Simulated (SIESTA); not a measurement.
SIESTA run on Lu (P-1, 2 atoms in the cell): self-consistent single point

Method of the run: GGA PBE, numerical atomic orbitals DZP, PseudoDojo PBE standard norm-conserving potentials (rewritten from UPF to PSML) (SIESTA 5.4.2).

The input file:

```
# files in the folder: Lu.psml (PseudoDojo PBE standard)
SystemName  Lu
SystemLabel lu

NumberOfAtoms                2
NumberOfSpecies              1
%block ChemicalSpeciesLabel
  1 71 Lu
%endblock ChemicalSpeciesLabel
LatticeConstant              1.0 Bohr
%block LatticeVectors
     6.648150993    0.000000000    0.000000000
    -3.324075496    5.757468268    0.000000000
     0.000000000    0.000000000   10.291599653
%endblock LatticeVectors
AtomicCoordinatesFormat      Bohr
%block AtomicCoordinatesAndAtomicSpecies
     0.004105233    3.832222696    2.588995975  1
     3.319970263    1.925245572    7.702603678  1
%endblock AtomicCoordinatesAndAtomicSpecies

XC.functional                GGA
XC.authors                   PBE
PAO.BasisSize                DZP
PAO.EnergyShift              0.01 Ry
MeshCutoff                   400 Ry
%block kgrid.MonkhorstPack
    7   0   0  0.0
    0   7   0  0.0
    0   0   4  0.0
%endblock kgrid.MonkhorstPack
OccupationFunction           FD
ElectronicTemperature        0.1 eV

MaxSCFIterations             150
SCF.Mixer.Method             Pulay
SCF.Mixer.Weight             0.25
SCF.Mixer.History            8
SCF.DM.Tolerance             1.0E-04
Diag.ParallelOverK           true
WriteForces                  true
```

Output, abridged:

```
reinit: Reading from file input.fdf

reinit: System Name: Lu
reinit: System Label: lu

coor:   Atomic-coordinates input format  =     Cartesian coordinates
coor:                                            (in Bohr units)

siesta: Atomic coordinates (Bohr) and species
siesta:      0.00411   3.83222   2.58900  1        1
siesta:      3.31997   1.92525   7.70260  1        2

siesta: System type = bulk

initatomlists: Number of atoms, orbitals, and projectors:      2    66    64

siesta: ******************** Simulation parameters ****************************
redata: Spin configuration                          = none
redata: Time-Reversal Symmetry                      = T
redata: Number of Atomic Species                    =        1
redata: Mesh Cutoff                                 =   400.0000 Ry
redata: Net charge of the system                    =     0.0000 |e|
redata: Min. number of SCF Iter                     =        0
redata: Max. number of SCF Iter                     =      150
redata: SCF convergence failure will abort job
redata: SCF mix quantity                            = Hamiltonian
redata: Mix DM or H after convergence               =   F
redata: Recompute H after scf cycle                 =   F
redata: Mix DM in first SCF step                    =   T
redata: No kicks to SCF
redata: DM Mixing Weight for Kicks                  =     0.5000
redata: Require Harris convergence for SCF          =   F
redata: Harris energy tolerance for SCF             =     0.000100 eV
redata: Require DM convergence for SCF              =   T
redata: DM tolerance for SCF                        =     0.000100
redata: Require EDM convergence for SCF             =   F
redata: EDM tolerance for SCF                       =     0.001000 eV
redata: Require H convergence for SCF               =   T
redata: Hamiltonian tolerance for SCF               =     0.001000 eV
redata: Require (free) Energy convergence for SCF   =   F
redata: (free) Energy tolerance for SCF             =     0.000100 eV
redata: Using DFT-D3 dispersion                     =   F
redata: Using Saved Data (generic)                  =   F
redata: Method of Calculation                       = Diagonalization
redata: Electronic Temperature                      =  1160.4518 K
redata: Number of TDED substeps                     =        3
redata: Dynamics option                             = Single-point calculation
redata: Save all siesta data in one NC              =   F
redata: ***********************************************************************

%block SCF.Mixers
  Pulay
%endblock SCF.Mixers

%block SCF.Mixer.Pulay
  # Mixing method
  method pulay
  variant stable

  # Mixing options
  weight 0.2500
  weight.linear 0.2500
  history 8
%endblock SCF.Mixer.Pulay

DM_history_depth set to one: no extrapolation allowed by default for geometry relaxation
Size of DM history Fstack: 1
Total number of electrons:    50.000000
Total ionic charge:    50.000000

* ProcessorY, Blocksize:    1  64

* Orbital distribution balance (max,min):    66    66

k-point displ. along   3 input, could be:     0.00    0.50
 Kpoints in:          112 . Kpoints trimmed:          102

siesta: k-grid: Number of k-points = 102
siesta: k-points from Monkhorst-Pack grid
siesta: k-cutoff (effective) =    10.892 Ang
siesta: k-point supercell and displacements
siesta: k-grid:     7     0     0      0.000
siesta: k-grid:     0     7     0      0.000
siesta: k-grid:     0     0     4      0.000

diag: Algorithm                                     = D&C
diag: Parallel over k                               =   F
diag: Use parallel 2D distribution                  =   F
diag: Parallel block-size                           = 64
diag: Parallel distribution                         =     1 x     1
diag: Used triangular part                          = Lower
diag: Absolute tolerance                            =  0.100E-15
diag: Orthogonalization factor                      =  0.100E-05
diag: Memory factor                                 =  1.0000

superc: Internal auxiliary supercell:     5 x     5 x     3  =      75
superc: Number of atoms, orbitals, and projectors:    150   4950   4800

                        Single-point calculation

superc: Internal auxiliary supercell:     5 x     5 x     3  =      75
superc: Number of atoms, orbitals, and projectors:    150   4950   4800

outcell: Unit cell vectors (Ang):
        3.518050    0.000000    0.000000
       -1.759025    3.046721    0.000000
        0.000000    0.000000    5.446080

outcell: Cell vector modules (Ang)   :    3.518050    3.518050    5.446080
outcell: Cell angles (23,13,12) (deg):     90.0000     90.0000    120.0000
outcell: Cell volume (Ang**3)        :     58.3739
new_DM -- step:     1
Initializing Density Matrix...

Attempting to read DM from file... Failed...
DM filled with atomic data:

InitMesh: MESH = 40 x 40 x 72 = 115200
InitMesh: Mesh cutoff (required, used) =   400.000   476.383 Ry

stepf: Fermi-Dirac step function

        iscf     Eharris(eV)        E_KS(eV)     FreeEng(eV)     dDmax    Ef(eV) dHmax(eV)
   scf:    1   -13398.394199   -13407.400949   -13407.501675  1.170062 -3.225459  7.915014
   scf:    2   -13411.085896   -13409.502668   -13409.599506  0.355208 -3.454329  3.165114
   scf:    3   -13409.986807   -13409.786540   -13409.884258  0.153795 -3.589792  0.737169
   scf:    4   -13409.803621   -13409.799425   -13409.897576  0.047427 -3.649107  0.120198
   scf:    5   -13409.789514   -13409.794949   -13409.893321  0.016899 -3.682082  0.424269
   scf:    6   -13409.803508   -13409.800441   -13409.898597  0.022768 -3.660933  0.013384
   scf:    7   -13409.800466   -13409.800454   -13409.898601  0.000528 -3.662261  0.002816
   scf:    8   -13409.800438   -13409.800447   -13409.898600  0.000542 -3.662419  0.007725
   scf:    9   -13409.800460   -13409.800454   -13409.898601  0.000375 -3.662240  0.000984
   scf:   10   -13409.800453   -13409.800454   -13409.898601  0.000030 -3.662193  0.000458

SCF Convergence by DM+H criterion
max |DM_out - DM_in|         :     0.0000297562
max |H_out - H_in|      (eV) :     0.0004579868
SCF cycle converged after 10 iterations

Using DM_out to compute the final energy and forces

siesta: E_KS(eV) =           -13409.8005

siesta: E_KS - E_eggbox =    -13409.8005

siesta: Atomic forces (eV/Ang):
     1   -0.006440    0.009505   -0.068231
     2    0.006440   -0.009504    0.068231
   Tot   -0.000000    0.000000    0.000000
   Max    0.068231
   Res    0.039947    sqrt( Sum f_i^2 / 3N )
   Max    0.068231    constrained

Stress tensor Voigt[x,y,z,yz,xz,xy] (kbar):      -15.88      -14.83        8.78        0.01        0.00        0.57
(Free)E + p*V (eV/cell)   -13409.6323
Target enthalpy (eV/cell)   -13409.8986

siesta: Program's energy decomposition (eV):
siesta: Ebs     =      -845.530751
siesta: Eions   =     18475.000611
siesta: Ena     =      1585.473295
siesta: Ekin    =      8436.871175
siesta: Enl     =     -2990.842945
siesta: Eso     =         0.000000
siesta: Edftu   =         0.000000
siesta: DEna    =        55.769152
siesta: DUscf   =         1.147395
siesta: DUext   =         0.000000
siesta: Ex      =     -1913.976314
siesta: Ec      =      -109.241601
siesta: Exc     =     -2023.217915
siesta: Eharris =    -13409.800453
siesta: Etot    =    -13409.800454
siesta: FreeEng =    -13409.898601

siesta: Atomic forces (eV/Ang):
siesta:      1   -0.006440    0.009505   -0.068231
siesta:      2    0.006440   -0.009504    0.068231
siesta: ----------------------------------------
siesta:    Tot   -0.000000    0.000000    0.000000

siesta: Stress tensor (static) (eV/Ang**3):
siesta:    -0.009913    0.000355    0.000003
siesta:     0.000355   -0.009255    0.000009
siesta:     0.000003    0.000009    0.005480

siesta: Cell volume =         58.373900 Ang**3

siesta: Pressure (static):
siesta:                Solid            Molecule  Units
siesta:           0.00004969          0.00003691  Ry/Bohr**3
siesta:           0.00456260          0.00338900  eV/Ang**3
siesta:           7.31009231          5.42977021  kBar
```

The run converged in 10 iterations.

The starting cell comes from a database of computed structures (which also holds hypothetical and non-ambient phases and stackings), without a prior relaxation at this level. Its atoms were displaced at random from the sites of space group no. 194. Values carry the incompleteness of an atom-centred basis.
